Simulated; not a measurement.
Some atoms of an NVE trajectory of AlN (zinc blende; a metastable form), cell Al32N32, with the crystal as the starting point, held near 2 GPa [in the run: it stayed crystalline; mean temperature 313 K (target 300 K); density 3.21 g/cm³]; time step 1.0 fs, velocity Verlet. These are PBE (plane waves, PAW) values and carry that method's errors. On the run's last frame a denser k-mesh moved the forces by 0.012 eV/Å rms, the static pressure by 0.16 GPa and the free energy by -15 meV/atom, which is about how far such values are converged.

```
atom  mass (u)                  x y z (Å)                      v (Å/fs)                F (eV/Å)
----  --------  -------------------------  ----------------------------  ----------------------
N1      14.007    0.99521 0.91689 3.16039   -0.002789 0.006329 0.004604  0.1596 -0.9404 -1.8619
Al13    26.982  -0.05057 -0.23379 4.20952   -0.000710 0.000483 0.001117   -0.1646 0.5062 0.7266
Al14    26.982    0.01435 2.00300 6.40327   0.002780 0.002883 -0.006793  -1.0219 0.3235 -0.8777
Al32    26.982    2.15214 6.39624 4.22199  -0.005548 0.004535 -0.000906   -0.3474 0.1126 0.0668
Al54    26.982    4.34025 6.34891 1.92056   0.000555 -0.002253 0.013480  -0.0037 -0.1265 0.9205
N58     14.007    5.49344 7.54399 5.25881  -0.000519 -0.002728 0.003142  -0.6074 -0.5743 1.1172
```

Q: Give their positions one step later.

A: x' = x + vΔt + FΔt²/(2m), with 1 eV/(Å·u) = 0.0096485 Å/fs².
```tsv
atom	x' y' z' (Å)
N1	0.99247 0.92290 3.16436
Al13	-0.05131 -0.23322 4.21077
Al14	0.01695 2.00594 6.39632
Al32	2.14653 6.40080 4.22110
Al54	4.34080 6.34664 1.93421
N58	5.49271 7.54107 5.26233
```
